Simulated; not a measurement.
## Band offsets of CsPbBr3 against CsPbCl3

Offsets in eV, CsPbBr3 less CsPbCl3, by the potential line-up in superlattices of n layers of CsPbCl3 and m of CsPbBr3; unequal periods and cells without a usable line-up are left out; lattices are PBE's; HSE06 edges stand on the PBE line-up; where a layer carries a field, the mean of both interfaces. Materials are held in the type named, stable or not. Perovskites are cubic and untilted by symmetry.

Methods: PBE (plane waves to 420 eV, PAW); HSE06 (plane waves to 420 eV, PAW). Geometries and values that name no level are of the first. No spin–orbit coupling; in lead halide perovskites it lowers the conduction edge strongly, by more than any offset here, and the valence edge much less. Only the part that differs between the two materials changes the offsets. HSE06 ran on meshes of its own (4×4×4, 4×4×3, 3×3×4); its edges and gaps are taken over the mesh and over extra points off it, mostly where PBE has its edges.

```
type and plane              in-plane lattice  n/m  interfaces  ΔEv PBE  ΔEc PBE  ΔEv HSE06  ΔEc HSE06
--------------------------  ----------------  ---  ----------  -------  -------  ---------  ---------
(1) cubic perovskite (001)      CsPbBr3 -1 %  4/4       plain    +0.50    -0.12      +0.59      -0.19
(2) cubic perovskite (001)      CsPbBr3 -2 %  4/4       plain    +0.53        …      +0.62          …
(3) cubic perovskite (001)      CsPbBr3 -3 %  4/4       plain    +0.53    -0.32      +0.62      -0.40
(4) cubic perovskite (001)      CsPbBr3 +2 %  4/4       plain    +0.45    -0.04      +0.53      -0.10
(5) cubic perovskite (001)      CsPbBr3 +3 %  4/4       plain    +0.43    -0.05      +0.51      -0.11
(6) cubic perovskite (001)           CsPbBr3  4/4  left-anion    +0.51    -0.01      +0.59      -0.07
(7) cubic perovskite (001)           CsPbBr3  4/4       plain    +0.48    -0.04          …      -0.10
(8) cubic perovskite (001)      CsPbCl3 +1 %  4/4       plain    +0.52    -0.40      +0.61      -0.47
```

### Question
What belongs in the gaps?

### Answer

- (2) cubic perovskite (001), ΔEc PBE: -0.20
- (2) cubic perovskite (001), ΔEc HSE06: -0.28
- (7) cubic perovskite (001), ΔEv HSE06: +0.56
